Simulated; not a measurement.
```
CELL_PARAMETERS angstrom
      8.64853    -0.00020    -0.07698
     -0.00023     8.64868    -0.05308
     -2.03582     0.65395    33.56769
ATOMIC_POSITIONS crystal
  Si 0.77984 0.53177 0.06475
  Si 0.37079 0.74219 0.06391
  Si 0.55147 0.11129 0.06604
  Si 0.14923 0.32727 0.06194
  Si 0.95664 0.93180 0.06528
  Si 0.60011 0.69584 0.02757
  Si 0.17871 0.90540 0.02922
  Si 0.30843 0.16262 0.02643
  Si 0.93462 0.40485 0.01892
  Si 0.72221 0.97000 0.02585
  Si 0.87563 0.22938 0.14611
  Si 0.47962 0.42645 0.14331
  Si 0.68793 0.82336 0.14736
  Si 0.27476 0.02815 0.14664
  Si 0.09190 0.62365 0.14626
  Si 0.66773 0.32571 0.10249
  Si 0.27145 0.52985 0.10108
  Si 0.47031 0.92335 0.11016
  Si 0.06116 0.13242 0.10575
  Si 0.88253 0.72745 0.10719
  Si 0.80506 0.52193 0.22751
  Si 0.40579 0.72127 0.22741
  Si 0.60208 0.12282 0.22713
  Si 0.20488 0.32119 0.22725
  Si 0.00323 0.92276 0.22786
  Si 0.59357 0.62000 0.18627
  Si 0.19341 0.82420 0.18754
  Si 0.39183 0.22621 0.18576
  Si 0.99373 0.42434 0.18662
  Si 0.79317 0.02530 0.18724
  Si 0.92588 0.22024 0.30829
  Si 0.52500 0.41967 0.30914
  Si 0.72725 0.81663 0.30961
  Si 0.32741 0.01424 0.30853
  Si 0.12585 0.61812 0.30916
  Si 0.71368 0.32054 0.26802
  Si 0.31366 0.51962 0.26808
  Si 0.51746 0.91873 0.26811
  Si 0.11687 0.11954 0.26831
  Si 0.91454 0.72079 0.26844
  Si 0.84180 0.51162 0.39407
  Si 0.45615 0.71453 0.39424
  Si 0.64787 0.11396 0.38775
  Si 0.24157 0.31827 0.38767
  Si 0.05365 0.90878 0.38788
  Si 0.63708 0.61552 0.35127
  Si 0.24702 0.81018 0.35013
  Si 0.43395 0.21448 0.34843
  Si 0.02744 0.42074 0.34994
  Si 0.84100 0.01724 0.34862
  Si 0.92970 0.13591 0.46615
  Si 0.53370 0.33799 0.47496
  Si 0.80779 0.87950 0.47501
  Si 0.40754 0.08246 0.46603
  Si 0.16764 0.60813 0.46698
  Si 0.74476 0.30212 0.43306
  Si 0.36354 0.49981 0.43143
  Si 0.57487 0.92043 0.43288
  Si 0.15813 0.11167 0.42695
  Si 0.95411 0.72244 0.43133
  N  0.21586 0.59793 0.64845
  N  0.71607 0.59784 0.64935
  N  0.46627 0.84801 0.64924
  N  0.96501 0.84741 0.64907
  N  0.21622 0.09800 0.64969
  N  0.71606 0.09789 0.64946
  N  0.46716 0.34850 0.64932
  N  0.96596 0.34781 0.64919
  N  0.45145 0.60225 0.58627
  N  0.94718 0.60040 0.58612
  N  0.69683 0.85121 0.58661
  N  0.19826 0.85251 0.58427
  N  0.45085 0.10187 0.58668
  N  0.94765 0.10047 0.58664
  N  0.70188 0.35103 0.58669
  N  0.19837 0.35017 0.58434
  N  0.25008 0.59106 0.77444
  N  0.74995 0.59151 0.77444
  N  0.49993 0.84154 0.77456
  N  0.99949 0.84118 0.77408
  N  0.25051 0.09134 0.77468
  N  0.75030 0.09163 0.77437
  N  0.50050 0.34177 0.77505
  N  0.00040 0.34126 0.77434
  N  0.48334 0.59468 0.71294
  N  0.98323 0.59440 0.71284
  N  0.73317 0.84448 0.71326
  N  0.23316 0.84443 0.71249
  N  0.48344 0.09477 0.71305
  N  0.98330 0.09450 0.71303
  N  0.73371 0.34469 0.71336
  N  0.23345 0.34472 0.71276
  N  0.28170 0.58590 0.90147
  N  0.78442 0.58649 0.90150
  N  0.53307 0.83720 0.90246
  N  0.03160 0.83379 0.90063
  N  0.28447 0.07981 0.90219
  N  0.78681 0.08597 0.90106
  N  0.53873 0.33536 0.90490
  N  0.03583 0.33380 0.90128
  N  0.51744 0.58871 0.83877
  N  0.01656 0.58737 0.83808
  N  0.76712 0.83829 0.83832
  N  0.26516 0.83714 0.83688
  N  0.51872 0.08964 0.83804
  N  0.01787 0.08783 0.83815
  N  0.76858 0.33903 0.83843
  N  0.26802 0.33738 0.83879
  Ti 0.46015 0.59665 0.65019
  Ti 0.97226 0.59853 0.65030
  Ti 0.71636 0.84813 0.65103
  Ti 0.21507 0.84681 0.64943
  Ti 0.46198 0.09992 0.65049
  Ti 0.97066 0.09629 0.65058
  Ti 0.71508 0.34750 0.65111
  Ti 0.21914 0.34912 0.64943
  Ti 0.19827 0.60142 0.58888
  Ti 0.70101 0.60105 0.59069
  Ti 0.45947 0.85151 0.59057
  Ti 0.93576 0.84971 0.58967
  Ti 0.19931 0.10122 0.59134
  Ti 0.70080 0.10080 0.59072
  Ti 0.46471 0.35273 0.58986
  Ti 0.94126 0.35004 0.59057
  Ti 0.50168 0.59140 0.77581
  Ti 0.99916 0.59107 0.77540
  Ti 0.75048 0.84111 0.77566
  Ti 0.24974 0.84101 0.77533
  Ti 0.50138 0.09162 0.77571
  Ti 0.99997 0.09133 0.77552
  Ti 0.75209 0.34187 0.77581
  Ti 0.24949 0.34133 0.77595
  Ti 0.23270 0.59460 0.71156
  Ti 0.73317 0.59457 0.71204
  Ti 0.48462 0.84453 0.71184
  Ti 0.98106 0.84435 0.71169
  Ti 0.23299 0.09462 0.71189
  Ti 0.73332 0.09478 0.71209
  Ti 0.48456 0.34500 0.71180
  Ti 0.98193 0.34486 0.71182
  Ti 0.53730 0.58972 0.89801
  Ti 0.02959 0.58449 0.89684
  Ti 0.78851 0.83455 0.89712
  Ti 0.26764 0.82979 0.89464
  Ti 0.54535 0.08993 0.89643
  Ti 0.03026 0.08390 0.89693
  Ti 0.79245 0.33746 0.89715
  Ti 0.27690 0.33348 0.89818
  Ti 0.27123 0.58458 0.83704
  Ti 0.76303 0.58871 0.83685
  Ti 0.51398 0.83902 0.83744
  Ti 0.01673 0.83831 0.83613
  Ti 0.27121 0.08934 0.83753
  Ti 0.76568 0.08858 0.83661
  Ti 0.51432 0.34000 0.83804
  Ti 0.02140 0.33727 0.83670
  Sr 0.14977 0.89616 0.50681
  Sr 0.20930 0.31639 0.50705
  Sr 0.43199 0.91294 0.97447
  Sr 0.58555 0.34966 0.99085
```

The first 60 atoms are the substrate (Si), the rest the film (TiN-rs).

All values below come from PBE (plane waves to 420 eV, PAW). Scalar-relativistic, without spin–orbit coupling; the runs are not spin-polarised; PBE gaps are too small against experiment. Its k-point mesh 3×3×1, Fermi–Dirac width 0.05 eV.

Q: Describe the bonding at the interfaces and give the barriers.

A: A periodic stack without vacuum, rock-salt TiN (0 0 1) on silicon (0 0 1), 2 Sr added to 5 surface sites at each interface (film strained to the substrate, started from cuts of the bulks and a machine-learned relaxation; slabs Si60 and N48Ti48Sr4, which can lie off the formulas): substrate slab Si60, film N48Ti48Sr4, surface cells [[-3, -1], [-1, -2]] and [[0, -2], [4, 2]], film strained by +1.8 and +1.8 %, outermost planes Si/Si and NTi/NTi as cut, which need not be the usual terminations and can put a slab off its formula.
* **interface area**: 74.8 Å²
* **period**: 33.55 Å
* **heights between the nearest atoms of the two slabs at the two interfaces**: 1.07 and 0.94 Å
* **Si–Sr contacts across the interfaces within 1.22 times the sum of covalent radii**: 24, mean 3.17 Å
* **hole barrier (PBE)**: 0.03 eV
* **electron barrier (PBE)**: 0.58 eV
